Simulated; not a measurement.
Step 7 of a relaxation of a melt-quenched model of amorphous Si45C27N24. It is a model cell: composition and starting density were chosen by hand, and all elements were melted together.

```
C9N8Si15
1.0
   10.44023    -0.14986     0.11701
   -0.14986    10.55714    -0.10609
    0.11701    -0.10609    11.00260
Si C N
45 27 24
Direct
  0.90487   0.72513   0.41448
  0.82740   0.93548   0.93661
  0.17241   0.57638   0.66363
  0.37715   0.38710   0.73681
  0.60910   0.13365   0.33608
  0.63768   0.35860   0.38887
  0.28024   0.12880   0.89112
  0.62361   0.55855   0.51989
  0.30880   0.98064   0.17102
  0.89016   0.26501   0.49181
  0.45545   0.53829   0.19138
  0.42157   0.77928   0.54773
  0.04747   0.99221   0.74790
  0.60797   0.06026   0.13151
  0.02331   0.45900   0.79385
  0.58606   0.77159   0.10944
  0.14196   0.43192   0.48550
  0.07956   0.33649   0.19136
  0.26719   0.12676   0.61273
  0.66735   0.39390   0.67449
  0.46603   0.97518   0.73998
  0.67313   0.20217   0.97260
  0.15594   0.58271   0.31272
  0.72327   0.47651   0.06783
  0.39503   0.89492   0.97452
  0.87815   0.72021   0.10846
  0.84269   0.02760   0.66736
  0.20871   0.77750   0.74773
  0.91953   0.98577   0.37848
  0.90557   0.55067   0.56035
  0.11309   0.84109   0.95994
  0.71220   0.59425   0.25371
  0.79643   0.69657   0.85198
  0.89895   0.20182   0.26118
  0.37475   0.34373   0.31414
  0.33505   0.94489   0.38467
  0.82576   0.24313   0.69914
  0.93864   0.33058   0.96237
  0.51633   0.35817   0.93674
  0.15745   0.17343   0.40168
  0.58740   0.61986   0.81691
  0.07954   0.57737   0.06256
  0.51551   0.00945   0.49409
  0.23877   0.40399   0.93904
  0.14124   0.87672   0.50243
  0.53466   0.64921   0.98504
  0.21176   0.45448   0.78098
  0.22554   0.24677   0.25208
  0.11146   0.29333   0.02361
  0.75932   0.83991   0.07386
  0.54289   0.44608   0.79035
  0.24646   0.15219   0.14888
  0.84306   0.58302   0.98124
  0.81536   0.93191   0.51517
  0.25418   0.54374   0.04859
  0.56075   0.38917   0.54242
  0.21563   0.27962   0.52886
  0.85903   0.02333   0.21580
  0.80393   0.97271   0.10953
  0.45132   0.72613   0.79579
  0.53371   0.50482   0.03852
  0.75986   0.23991   0.37204
  0.96835   0.50593   0.95411
  0.43306   0.72984   0.92024
  0.48865   0.92410   0.11394
  0.42833   0.36025   0.57125
  0.98697   0.14785   0.40027
  0.38709   0.81316   0.71396
  0.73646   0.95645   0.79046
  0.19203   0.17644   0.03713
  0.34091   0.33287   0.48292
  0.21462   0.03340   0.47581
  0.35707   0.28886   0.88439
  0.75151   0.53318   0.62136
  0.10434   0.86391   0.65827
  0.53847   0.68368   0.52725
  0.02029   0.85159   0.39653
  0.43139   0.08191   0.62647
  0.99817   0.94419   0.89869
  0.18905   0.09615   0.75786
  0.79815   0.81083   0.52072
  0.56535   0.66874   0.23367
  0.28570   0.79815   0.45965
  0.84691   0.69554   0.26513
  0.30701   0.59623   0.14768
  0.99842   0.57580   0.69034
  0.04054   0.73934   0.06753
  0.62316   0.94729   0.75106
  0.41309   0.03009   0.88222
  0.24054   0.91652   0.03407
  0.69643   0.51127   0.38201
  0.97068   0.41579   0.49012
  0.05883   0.50019   0.20478
  0.93690   0.31359   0.80023
  0.78784   0.31905   0.03778
  0.52588   0.27764   0.29847
```

Computed with PBE, scalar-relativistic without spin-orbit coupling (plane waves to 420 eV, PAW). Sampling: the zone centre alone; Fermi-Dirac width 0.02 eV; no spin polarisation.

Task: Give the forces on the atoms.

Result: 
```json
[
 {"atom": "Si1", "Fx": "0.13", "Fy": "-0.04", "Fz": "-0.08"},
 {"atom": "Si2", "Fx": "0.11", "Fy": "-0.18", "Fz": "-0.49"},
 {"atom": "Si3", "Fx": "0.21", "Fy": "0.19", "Fz": "-0.05"},
 {"atom": "Si4", "Fx": "-0.43", "Fy": "-0.05", "Fz": "-0.15"},
 {"atom": "Si5", "Fx": "0.06", "Fy": "0.10", "Fz": "-0.20"},
 {"atom": "Si6", "Fx": "-0.02", "Fy": "-0.06", "Fz": "0.12"},
 {"atom": "Si7", "Fx": "0.05", "Fy": "-0.10", "Fz": "-0.40"},
 {"atom": "Si8", "Fx": "0.23", "Fy": "0.30", "Fz": "0.11"},
 {"atom": "Si9", "Fx": "0.19", "Fy": "0.03", "Fz": "0.06"},
 {"atom": "Si10", "Fx": "-0.13", "Fy": "-0.12", "Fz": "-0.01"},
 {"atom": "Si11", "Fx": "0.16", "Fy": "0.29", "Fz": "-0.13"},
 {"atom": "Si12", "Fx": "0.29", "Fy": "0.50", "Fz": "-0.09"},
 {"atom": "Si13", "Fx": "0.17", "Fy": "0.10", "Fz": "0.06"},
 {"atom": "Si14", "Fx": "0.39", "Fy": "-0.12", "Fz": "0.00"},
 {"atom": "Si15", "Fx": "-0.18", "Fy": "-0.11", "Fz": "0.07"},
 {"atom": "Si16", "Fx": "-0.12", "Fy": "0.08", "Fz": "-0.27"},
 {"atom": "Si17", "Fx": "-0.13", "Fy": "0.21", "Fz": "0.39"},
 {"atom": "Si18", "Fx": "-0.15", "Fy": "-0.04", "Fz": "-0.14"},
 {"atom": "Si19", "Fx": "-0.03", "Fy": "-0.02", "Fz": "0.12"},
 {"atom": "Si20", "Fx": "-0.12", "Fy": "-0.15", "Fz": "0.20"},
 {"atom": "Si21", "Fx": "-0.04", "Fy": "0.11", "Fz": "-0.07"},
 {"atom": "Si22", "Fx": "0.02", "Fy": "0.01", "Fz": "-0.10"},
 {"atom": "Si23", "Fx": "-0.23", "Fy": "0.02", "Fz": "0.13"},
 {"atom": "Si24", "Fx": "0.00", "Fy": "-0.02", "Fz": "0.00"},
 {"atom": "Si25", "Fx": "-0.03", "Fy": "0.14", "Fz": "0.03"},
 {"atom": "Si26", "Fx": "0.05", "Fy": "-0.23", "Fz": "-0.15"},
 {"atom": "Si27", "Fx": "0.09", "Fy": "0.04", "Fz": "0.05"},
 {"atom": "Si28", "Fx": "-0.02", "Fy": "0.12", "Fz": "0.01"},
 {"atom": "Si29", "Fx": "0.11", "Fy": "-0.06", "Fz": "-0.30"},
 {"atom": "Si30", "Fx": "-0.09", "Fy": "0.25", "Fz": "0.07"},
 {"atom": "Si31", "Fx": "0.05", "Fy": "0.30", "Fz": "-0.04"},
 {"atom": "Si32", "Fx": "0.00", "Fy": "-0.17", "Fz": "0.13"},
 {"atom": "Si33", "Fx": "0.00", "Fy": "-0.09", "Fz": "-0.16"},
 {"atom": "Si34", "Fx": "-0.21", "Fy": "-0.24", "Fz": "-0.01"},
 {"atom": "Si35", "Fx": "-0.07", "Fy": "0.05", "Fz": "0.04"},
 {"atom": "Si36", "Fx": "-0.02", "Fy": "0.02", "Fz": "-0.21"},
 {"atom": "Si37", "Fx": "-0.09", "Fy": "0.07", "Fz": "-0.12"},
 {"atom": "Si38", "Fx": "0.01", "Fy": "-0.05", "Fz": "0.02"},
 {"atom": "Si39", "Fx": "0.26", "Fy": "0.15", "Fz": "0.02"},
 {"atom": "Si40", "Fx": "0.01", "Fy": "-0.17", "Fz": "0.02"},
 {"atom": "Si41", "Fx": "-0.16", "Fy": "-0.11", "Fz": "-0.04"},
 {"atom": "Si42", "Fx": "-0.22", "Fy": "0.03", "Fz": "0.20"},
 {"atom": "Si43", "Fx": "0.06", "Fy": "-0.08", "Fz": "0.20"},
 {"atom": "Si44", "Fx": "-0.10", "Fy": "0.20", "Fz": "0.01"},
 {"atom": "Si45", "Fx": "0.02", "Fy": "-0.06", "Fz": "0.17"},
 {"atom": "C46", "Fx": "0.08", "Fy": "0.06", "Fz": "0.03"},
 {"atom": "C47", "Fx": "0.00", "Fy": "0.00", "Fz": "0.02"},
 {"atom": "C48", "Fx": "0.02", "Fy": "-0.05", "Fz": "0.07"},
 {"atom": "C49", "Fx": "0.14", "Fy": "-0.18", "Fz": "-0.05"},
 {"atom": "C50", "Fx": "0.23", "Fy": "-0.67", "Fz": "0.18"},
 {"atom": "C51", "Fx": "0.09", "Fy": "-0.17", "Fz": "0.00"},
 {"atom": "C52", "Fx": "-0.09", "Fy": "0.08", "Fz": "-0.08"},
 {"atom": "C53", "Fx": "-0.06", "Fy": "0.08", "Fz": "-0.01"},
 {"atom": "C54", "Fx": "-0.01", "Fy": "-0.09", "Fz": "0.10"},
 {"atom": "C55", "Fx": "0.48", "Fy": "0.39", "Fz": "0.89"},
 {"atom": "C56", "Fx": "0.24", "Fy": "-0.01", "Fz": "-0.02"},
 {"atom": "C57", "Fx": "0.19", "Fy": "0.31", "Fz": "-0.17"},
 {"atom": "C58", "Fx": "0.11", "Fy": "0.22", "Fz": "-0.54"},
 {"atom": "C59", "Fx": "-0.72", "Fy": "0.65", "Fz": "1.41"},
 {"atom": "C60", "Fx": "0.12", "Fy": "-0.04", "Fz": "-0.07"},
 {"atom": "C61", "Fx": "0.10", "Fy": "-0.13", "Fz": "0.00"},
 {"atom": "C62", "Fx": "0.01", "Fy": "0.15", "Fz": "0.02"},
 {"atom": "C63", "Fx": "0.04", "Fy": "0.14", "Fz": "0.04"},
 {"atom": "C64", "Fx": "0.11", "Fy": "0.08", "Fz": "0.01"},
 {"atom": "C65", "Fx": "0.12", "Fy": "-0.14", "Fz": "-0.12"},
 {"atom": "C66", "Fx": "-0.18", "Fy": "-0.03", "Fz": "-0.25"},
 {"atom": "C67", "Fx": "-0.12", "Fy": "0.14", "Fz": "0.02"},
 {"atom": "C68", "Fx": "-0.05", "Fy": "-0.13", "Fz": "0.01"},
 {"atom": "C69", "Fx": "0.17", "Fy": "0.28", "Fz": "-0.32"},
 {"atom": "C70", "Fx": "0.10", "Fy": "-0.15", "Fz": "-0.10"},
 {"atom": "C71", "Fx": "-0.06", "Fy": "0.06", "Fz": "0.18"},
 {"atom": "C72", "Fx": "0.05", "Fy": "0.13", "Fz": "-0.16"},
 {"atom": "N73", "Fx": "0.24", "Fy": "0.51", "Fz": "-0.18"},
 {"atom": "N74", "Fx": "0.06", "Fy": "-0.04", "Fz": "-0.02"},
 {"atom": "N75", "Fx": "0.14", "Fy": "-0.03", "Fz": "-0.01"},
 {"atom": "N76", "Fx": "-0.39", "Fy": "-0.40", "Fz": "-0.08"},
 {"atom": "N77", "Fx": "0.00", "Fy": "0.06", "Fz": "0.08"},
 {"atom": "N78", "Fx": "-0.09", "Fy": "0.08", "Fz": "-0.06"},
 {"atom": "N79", "Fx": "-0.09", "Fy": "-0.13", "Fz": "0.06"},
 {"atom": "N80", "Fx": "-0.15", "Fy": "0.03", "Fz": "-0.02"},
 {"atom": "N81", "Fx": "0.04", "Fy": "0.11", "Fz": "-0.01"},
 {"atom": "N82", "Fx": "0.05", "Fy": "0.02", "Fz": "0.07"},
 {"atom": "N83", "Fx": "0.01", "Fy": "-0.11", "Fz": "-0.01"},
 {"atom": "N84", "Fx": "-0.02", "Fy": "-0.10", "Fz": "0.11"},
 {"atom": "N85", "Fx": "-0.36", "Fy": "-0.73", "Fz": "-0.91"},
 {"atom": "N86", "Fx": "0.02", "Fy": "-0.25", "Fz": "-0.06"},
 {"atom": "N87", "Fx": "0.15", "Fy": "0.02", "Fz": "0.11"},
 {"atom": "N88", "Fx": "-0.26", "Fy": "-0.30", "Fz": "0.47"},
 {"atom": "N89", "Fx": "-0.45", "Fy": "-0.14", "Fz": "0.11"},
 {"atom": "N90", "Fx": "0.06", "Fy": "-0.59", "Fz": "0.45"},
 {"atom": "N91", "Fx": "-0.13", "Fy": "0.21", "Fz": "-0.21"},
 {"atom": "N92", "Fx": "-0.04", "Fy": "-0.21", "Fz": "-0.19"},
 {"atom": "N93", "Fx": "0.12", "Fy": "-0.06", "Fz": "0.06"},
 {"atom": "N94", "Fx": "0.06", "Fy": "-0.02", "Fz": "0.12"},
 {"atom": "N95", "Fx": "-0.06", "Fy": "0.10", "Fz": "-0.03"},
 {"atom": "N96", "Fx": "-0.13", "Fy": "-0.03", "Fz": "0.07"}
]
```
(forces in eV/Å)
